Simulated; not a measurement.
Reference: GaN (F-43m), r2SCAN with spin-orbit coupling, rigid bands (plane waves, PAW); axes and stresses refer to this cell.

```
CELL_PARAMETERS angstrom
      0.00000     2.24906     2.24906
      2.24906     0.00000     2.24906
      2.24906     2.24906     0.00000
ATOMIC_POSITIONS crystal
  Ga 0.00000 0.00000 0.00000
  N  0.25000 0.25000 0.25000
```

band gap: 2.17 eV
hole conductivity mass: 0.96 mₑ
electron conductivity mass: 0.182 mₑ

Task: Change: biaxial stress in (111) of -4 GPa (compression positive). What happens to band gap, hole conductivity mass, electron conductivity mass?

Result: band gap shrinks to 2.01 eV; hole conductivity mass drops to 0.78 mₑ; electron conductivity mass drops to 0.176 mₑ.

Task: Change: hydrostatic pressure of 4 GPa (compression positive). What happens to band gap, hole conductivity mass, electron conductivity mass?

Result: band gap rises to 2.30 eV; hole conductivity mass moves little, to 0.95 mₑ; electron conductivity mass increases to 0.191 mₑ.

Masses are for dilute carriers at 300 K, harmonic means over directions unless an axis is named. Stresses and pressures are the targets of the relaxation.  The structure type is held under load, also where the real crystal would transform.

GaN (F-43m) is not the form stable at room temperature and pressure; it is a metastable, high-pressure, high- or low-temperature or hypothetical form.
